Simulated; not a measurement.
Step 2 of the relaxation of Si vacancy in Si24 (Cmcm), charge −2: positions (Å) and forces (eV/Å). Method: PBE, PAW (plane waves to 420 eV). 2×2×2 shifted k-points, no spin polarisation. The relaxation began from the geometry relaxed at the charge before, with small random moves.

```
71
Lattice="11.5583 0.0000 0.0000 0.0000 10.7514 0.0000 0.0000 0.0000 12.7492" Properties=species:S:1:pos:R:3:forces:R:3 pbc="T T T"
Si    -0.0024     0.2779     5.2095    0.0807   -0.0457    0.1097
Si     0.0022     2.3155     0.4764    0.1324    0.1354   -0.0929
Si    -0.0013     2.5844     5.6682    0.0087    0.0223    0.0077
Si    -0.0012     4.3973     1.9158    0.0317   -0.0181    0.1098
Si    -0.0020     4.5622     4.3096    0.0067    0.0061    0.0295
Si    -0.0029     6.1437     8.4087    0.0141   -0.0168   -0.0044
Si     0.0019     6.2901    10.7822    0.0028    0.0517   -0.0214
Si    -0.0017     8.1210     7.0699   -0.0028    0.0142   -0.0114
Si    -0.0241     8.3348    12.1812    0.0895   -0.2756   -0.0562
Si    -0.0027    10.4262     7.5217   -0.0230    0.0213   -0.0533
Si    -0.0225    10.7564    11.9755   -0.1229    0.0890    0.0498
Si     1.9168     0.7364     8.3979   -0.0054   -0.0253   -0.0532
Si     1.9032     0.7651    10.7582   -0.0811    0.1454    0.0874
Si     1.9200     2.7387     7.0783   -0.0223    0.0498    0.0018
Si     1.9426     2.8211    11.9705    0.0337   -0.0917   -0.0225
Si     1.9192     5.0526     7.5347   -0.0218    0.0314   -0.0260
Si     1.9187     5.1279    11.5761   -0.0156    0.0688   -0.0285
Si     1.8798     5.6561     1.1532    0.0251   -0.0155    0.0316
Si     1.9075     5.6691     5.2113    0.0135   -0.0441    0.0133
Si     1.8961     8.0119     0.7933    0.0655   -0.1704   -0.0950
Si     1.9133     7.9865     5.6594    0.0315   -0.0417    0.0122
Si     1.7614    10.0243     1.9943   -0.1297    0.3514   -0.2171
Si     1.9254     9.9657     4.3121    0.0061    0.0119    0.2112
Si     3.7472     0.3017     1.2035    0.0920   -0.2242    0.1305
Si     3.8402     0.2838     5.2050    0.0186    0.0084    0.0509
Si     3.8134     2.5974     0.7034    0.0363    0.1001   -0.0722
Si     3.8477     2.5890     5.6782    0.0254    0.0161    0.0008
Si     3.8410     4.6168     1.9865   -0.0081   -0.0153    0.0066
Si     3.8467     4.5973     4.3597   -0.0193    0.0106    0.0335
Si     3.8536     6.1377     8.3855   -0.0046    0.0025   -0.0185
Si     3.8637     6.1843    10.7602   -0.0008   -0.0319   -0.0198
Si     3.8485     8.1284     7.0522    0.0087   -0.0185   -0.0153
Si     3.8165     8.1587    12.1029   -0.0676    0.0124    0.0252
Si     3.8505    10.4341     7.5216    0.0021    0.0169    0.0169
Si     3.8107    10.4617    11.6372    0.0846   -0.0304    0.0173
Si     5.7748     0.7467     8.4163   -0.0070   -0.0078   -0.0255
Si     5.7721     0.7426    10.7963    0.0163    0.0143   -0.0111
Si     5.7791     2.7400     7.0793   -0.0062    0.0274   -0.0151
Si     5.7747     2.7562    12.0943    0.0099   -0.0042    0.0151
Si     5.7779     5.0531     7.5287   -0.0073    0.0108   -0.0221
Si     5.7777     5.0692    11.6114    0.0170    0.0089   -0.0218
Si     5.7754     5.7212     1.1618   -0.0080   -0.0307    0.0374
Si     5.7775     5.6730     5.2165   -0.0137   -0.0021    0.0191
Si     5.7693     8.0410     0.7237    0.0069   -0.0775   -0.0200
Si     5.7788     7.9905     5.6470   -0.0140   -0.0418    0.0230
Si     5.7828    10.0773     1.9606   -0.0012    0.1078   -0.0331
Si     5.7807     9.9921     4.3246   -0.0165    0.0101    0.0420
Si     7.8199     0.2941     1.2001   -0.0492   -0.1318    0.1715
Si     7.7221     0.2848     5.1962   -0.0169    0.0032    0.0613
Si     7.7392     2.6006     0.7023   -0.0649    0.0280   -0.0522
Si     7.7086     2.5902     5.6753   -0.0153    0.0118   -0.0048
Si     7.7111     4.6190     1.9849    0.0257   -0.0263    0.0230
Si     7.7065     4.5994     4.3595    0.0406    0.0126    0.0137
Si     7.7006     6.1382     8.3839    0.0280   -0.0052   -0.0069
Si     7.6964     6.1782    10.7599   -0.0099   -0.0423   -0.0242
Si     7.7057     8.1295     7.0522    0.0062    0.0047   -0.0207
Si     7.7229     8.1530    12.1013   -0.0090   -0.0153    0.0008
Si     7.6973    10.4378     7.5168    0.0284   -0.0120   -0.0078
Si     7.7331    10.4576    11.6421   -0.0689   -0.0121   -0.0717
Si     9.6304     0.7371     8.3915    0.0160    0.0050   -0.0278
Si     9.6319     0.7764    10.7526    0.0569    0.0358    0.0113
Si     9.6362     2.7416     7.0742    0.0066    0.0231    0.0086
Si     9.6111     2.8176    11.9770   -0.0452   -0.1119   -0.0301
Si     9.6367     5.0545     7.5310   -0.0036    0.0385   -0.0331
Si     9.6436     5.1187    11.5750    0.0226    0.1520   -0.0139
Si     9.6775     5.6491     1.1538   -0.0720    0.0020   -0.0099
Si     9.6482     5.6743     5.2067   -0.0273   -0.0605    0.0255
Si     9.6358     7.9995     0.7835   -0.1629   -0.1992    0.0301
Si     9.6419     7.9917     5.6566   -0.0219   -0.0825    0.0383
Si     9.8335    10.0204     1.9602    0.1324    0.2399   -0.1564
Si     9.6445     9.9660     4.3102   -0.0571    0.0270   -0.0517
```

The cell's energy here lies 0.24 eV above the relaxed end, reached after 13 steps.
